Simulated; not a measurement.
Cubic perovskite RbZnF₃, treated with r²SCAN-D4 (plane waves, PAW).

Run with plane-wave cutoff 560 eV, 8×8×8 k mesh, Fermi–Dirac smearing 0.01 eV, scalar-relativistic PAW data made under PBE.

The cell is scaled about its equilibrium volume:

| V (Å³/atom) | P (GPa) | direct gap at Γ (eV) | smallest gap on the k mesh (eV) |
|---|---|---|---|
| 12.943 | 6.05 | 6.816 | 4.886 |
| 13.218 | 3.80 | 6.627 | 4.814 |
| 13.493 | 1.79 | 6.447 | 4.745 |
| 13.769 | 0.00 | 6.274 | 4.679 |
| 14.044 | -1.60 | 6.108 | 4.616 |
| 14.319 | -3.03 | 5.948 | 4.554 |
| 14.595 | -4.30 | 5.795 | 4.494 |

The fundamental gap (4.68 eV at the equilibrium volume, with added k points) lies elsewhere than Γ–Γ.

Spin–orbit coupling is not included.
